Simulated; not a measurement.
**In2HgTe4: strain along the normal**

In2HgTe4 (I-4, 34.406 Å³/atom and stress up to 0.01 GPa in the relaxed cell, c along z) under an equal strain ε in the (001) plane with the normal axis free, as in a coherent film. PBEsol in a plane-wave DFT program (PAW, default set), 420 eV, 8×8×8 Γ-centred mesh, Fermi-Dirac smearing 0.05 eV; ions are relaxed, or left where forces stay under 0.02 eV/Å, within the symmetry of each cell.

Here s stands for strain and y for normal strain.

```csv
strain (%),normal strain (%)
-3.00,?
-1.50,1.57
-0.75,0.79
0.00,0.00
0.75,-0.84
1.50,-1.66
```

Problem. Using a straight line, estimate the missing y at s = -3.00 from the other rows, showing the fit.

Solution. Means: s 0, y -0.028. About the means, the sum of products is -6.0675 and the sum of squares of s is 5.6250; the slope is their ratio. Least squares gives y = -0.028 - 1.0787·s. Residuals (row less fit): -0.020, 0.009, 0.028, -0.003, -0.014; standard error 0.022 (degrees of freedom: 3). The slope, -1.079 ± 0.009, is the elastic response of the normal axis, −2C13/C33. At the withheld row, y = -0.028 - 1.0787 × (-3.00) = 3.208%. The calculation gives 3.14%, 0.068% below the prediction (1.4 % of the range of y in the table). The row lies outside the fitted rows, so this is an extrapolation. From the scatter of the fitted rows alone, a prediction at this place has a standard error of 0.037%, so the miss is 1.8 times that.

A polynomial of degree 2 through the 7 other runs of the series gives 3.12 there, so most of the miss is curvature that the fit leaves out. The start is a measured cell from the literature; how it stands against other phases or cation orders wasn't checked. Spin-orbit coupling is left out, which can shift these values for the heavy elements here. Rows are the converged runs of the series near zero and its far end; series whose fitted rows scatter by over a few per cent of the range, as at a crossing or softening among them, aren't shown in this form, nor equations of state whose B0' disagrees with the runs' pressures. Most that stay on the fit to the last digits aren't either.
